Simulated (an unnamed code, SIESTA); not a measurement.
One structure in several programs: NaTiO2 (P1, 4 atoms in the cell)

Self-consistent single point, at a second geometry (atoms moved at random). First geometry:

```
NaTiO2
1.0
    1.50659     0.86983     5.39905
   -1.50659     0.86983     5.39905
    0.00000    -1.73966     5.39905
Na Ti O
1 1 2
Direct
  0.00000   0.00000   0.00000
  0.50000   0.50000   0.50000
  0.76381   0.76381   0.76381
  0.23619   0.23619   0.23619
```
Moments meant for the start (each program seeds them in its own way; μB, in the order of the atoms Na Ti O O): 0.0 1.0 0.0 0.0.

Second geometry:
```xyz
4
Lattice="1.5066 0.8698 5.3990 -1.5066 0.8698 5.3990 0.0000 -1.7397 5.3990" Properties=species:S:1:pos:R:3 pbc="T T T"
Na     0.0093     0.0344    -0.0397
Ti    -0.0339    -0.0418     8.1543
O     -0.0101     0.0496    12.2955
O      0.0348    -0.0422     3.8856
```
Moments meant for the start (each program seeds them in its own way; μB, in the order of the atoms Na Ti O O): 0.0 1.0 0.0 0.0.

Shared settings, as the unnamed code writes them: kpoints.mp_grid.grid = 8 8 8; scf.occupations.method = fermi_dirac; scf.occupations.width = 0.1 eV. Potentials and cutoffs stand in the table.

```csv
code,model,ΔF from the first geometry (meV/atom),pressure (GPa),largest force (eV/Å),cutoff
unnamed code,"PBEsol, PAW files made with PBE",45.5,-7.36,1.774,default
SIESTA,"GGA PBEsol, numerical atomic orbitals DZP, PseudoDojo PBEsol standard norm-conserving potentials (rewritten from UPF to PSML)",42.0,-9.03,1.773,grid 400 Ry
```

Size of the force on each atom (eV/Å): Sizes of forces hide their directions.

```json
[
 {"code": "unnamed code", "Na1": "0.587", "Ti2": "1.691", "O3": "1.774", "O4": "0.791"},
 {"code": "SIESTA", "Na1": "0.571", "Ti2": "1.773", "O3": "1.693", "O4": "0.669"}
]
```

Magnetic states: the unnamed code ended non-magnetic at both geometries, though a moment was set at the start. SIESTA kept 0.38 μB per cell at the first geometry and almost none (0.006 μB) at the second, so its ΔF also holds the loss of that moment, and the two values of ΔF don't start from the same magnetic state.

The spread over the programs that give each value: ΔF from the first geometry within 3.5 meV/atom; pressure within 1.67 GPa; largest force within 0.001 eV/Å, but by chance: it acts on an O atom (O3) in the unnamed code and on Ti in SIESTA, and the forces on single atoms differ by far more.

SIESTA uses small atom-centred bases, whose incompleteness enters pressures, forces and empty levels differently from a plane-wave cutoff. The unnamed code's pressure is given at a fixed set of plane waves, as the other plane-wave codes print theirs; with its correction for the finite basis it is -6.97 GPa (the shift of 0.39 GPa shows how far the cutoff is from converged).

The starting cell comes from a database of computed structures (which also holds hypothetical and non-ambient phases and stackings), without a prior relaxation at this level. For this run, on top of that: atoms moved at random.

Keys are those of the unnamed code.
